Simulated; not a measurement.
A periodic model of amorphous In$_{24}$O$_{39}$Al$_{2}$:

```xyz
65
Lattice="9.6789 0.0000 0.0000 0.0000 9.6789 0.0000 0.0000 0.0000 9.6789" Properties=species:S:1:pos:R:3 pbc="T T T"
In     7.0926     5.1234     7.5304
In     0.9702     8.0826     1.3294
In     0.4123     4.1817     0.6547
In     7.6118     0.9443     1.7473
In     0.0369     0.8037     8.9385
In     6.5113     9.3464     4.7587
In     7.0100     8.1664     8.7340
In     6.4014     1.5217     7.7331
In     0.3942     6.6371     8.0260
In     6.4896     3.9460     0.7288
In     3.2933     9.0045     8.0828
In     0.1367     0.4829     5.7156
In     0.4174     3.5963     6.6187
In     1.6292     5.5359     3.8892
In     8.4668     6.6816     4.9782
In     8.1290     3.5183     3.7392
In     3.0804     8.5722     4.3330
In     4.5425     0.1262     1.4360
In     5.3858     5.4322     4.4519
In     1.2625     1.7674     2.9241
In     3.9866     3.3107     2.3149
In     7.0668     6.7408     2.0611
In     3.4601     6.2379     9.6150
In     3.2716     2.5854     8.7213
O      3.4361     6.3769     4.8376
O      1.5777     7.5195     3.2102
O      8.4129     3.2074     1.5927
O      2.9983     1.5398     1.8170
O      1.3286     6.0561     0.4402
O      2.4513     3.6858     6.9914
O      6.5161     8.6311     1.2479
O      8.9562     1.8371     7.0654
O      0.1081     0.4558     1.6229
O      7.6270     0.7062     9.3043
O      7.2944     4.6548     5.3244
O      3.0408     8.3000     0.6132
O      0.5213     5.6332     5.6931
O      8.0140     6.9441     7.1379
O      7.4395     1.4327     3.7982
O      6.4978     7.2128     4.1299
O      6.7129     9.3953     6.8569
O      4.5950     2.1862     6.8930
O      1.8024     3.9843     2.4768
O      4.4402     0.7907     9.0638
O      4.0445     8.4787     6.1864
O      8.6625     8.7558     4.7365
O      9.2873     4.6724     8.2747
O      0.2462     2.8027     4.5596
O      5.6565     5.0360     2.3980
O      1.2593     2.5020     9.3657
O      4.9362     7.2593     8.3437
O      9.3346     8.1858     9.3125
O      8.7447     5.7225     3.0189
O      4.0325     4.2160     0.2702
O      1.8311     0.5471     4.5292
O      7.1310     5.9540     0.0871
O      4.8984     5.1513     6.6234
O      6.5928     3.4167     8.4486
O      1.3607     9.6362     7.5149
O      4.1110     3.6726     4.3749
O      5.7195     2.1302     1.5835
O      4.7810     9.4211     3.4935
O      2.4819     6.7633     7.7130
Al     3.9559     6.7313     6.6684
Al     3.9742     3.5947     6.1169
```

Calculation: PBE, scalar-relativistic without spin-orbit coupling (plane waves to 420 eV, PAW).

It comes from a melt-quench run on a machine-learned potential (CHGNet), relaxed afterwards by DFT. O atoms were pushed apart under 1.9 Å during the dynamics, to hinder bonds among them. The hot cell started wider than the set density and was brought back towards it in steps. It is the lowest in DFT energy of 2 quenches. It is a model cell: composition and starting density were chosen by hand, and all elements were melted together. No dispersion term was used. Its density started from a set value of 6.29 and ended at 6.29 g/cm³. The quench (nominally 330 K/ps over its main leg) was far faster than any real one, so the model tends to hold more defects than a real film. One small periodic cell is one sample of the glass; other quenches scatter about these values. The volume was held where the preparation left it, at a PBE pressure of 0.8 GPa. Stress components on the final sampling reach 1.9 GPa.

Neighbours within In-In 3.12 Å, In-O 2.78 Å, In-Al 2.89 Å, O-O 1.58 Å, O-Al 2.24 Å, Al-Al 2.66 Å count as bonded. Two cations that share two anions don't count as bonded, nor two that share one unless they lie closer than In-In 3.04 Å, In-Al 2.81 Å, Al-Al 2.59 Å.

Q: Give the coordination numbers, mean bond lengths and angles.

A: 
```
Item                                                              Result
---------------------------------  -------------------------------------
Mean coordination of In by anions  5.54 (12 with 5, 11 with 6, 1 with 7)
Mean coordination of O                       3.64 (14 with 3, 25 with 4)
Mean coordination of Al by anions              4.50 (1 with 4, 1 with 5)
Mean In-O bond                     2.215 Å (spread 0.128 Å, 133 counted)
Mean O-Al bond                       1.836 Å (spread 0.088 Å, 9 counted)
Bond angle at In                               mean 104.1°, spread 28.1°
Bond angle at O                                mean 110.7°, spread 19.6°
Bond angle at Al                               mean 107.9°, spread 21.4°
```

Q: List the pairs of like atoms that count as bonded by the rules above.

A: There are none by these rules.
